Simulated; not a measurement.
Computed paths: Ba vacancy in BaS (Fm-3m), charge state -2

System: Ba vacancy in BaS (Fm-3m) (charge state -2). Method: PBE, PAW (plane waves to 420 eV).

Cell of 64 host sites held at the relaxed PBE lattice; the Γ point alone; Fermi-Dirac width 0.01 eV, spin-restricted; finite-size errors left in. Energies are static. Spin-orbit coupling is left out. The charge state is imposed; whether it is stable for some Fermi level was not computed. Forms of the defect that were not tried may lie lower.

Barriers: single points on a 2×2×2 k-point mesh shifted by half a step at the bands' geometries (they differ from the bands' own by up to 0.20 eV, and are uncertain by about as much).

```tsv
Route	Start site over the lowest site run (eV)	Hop (Å)	Forward barrier (eV)	Backward barrier (eV)	Neighbours at the start	Neighbours at the saddle	Saddle order	Forward, on the band's own sampling (eV)
a nearby Ba atom hops onto the vacant site	0.00	4.31	1.72	1.72	2 S at 3.15, 2 S at 3.22, 2 S at 3.30 Å	2 S at 2.85 Å	not checked, on a symmetry element	1.52
```

Paths come from CI-NEB runs.  A band can be held on a symmetry element, so unchecked saddle points there may be too high.

The whole set of runs took around 1.3 core-hours (rough).
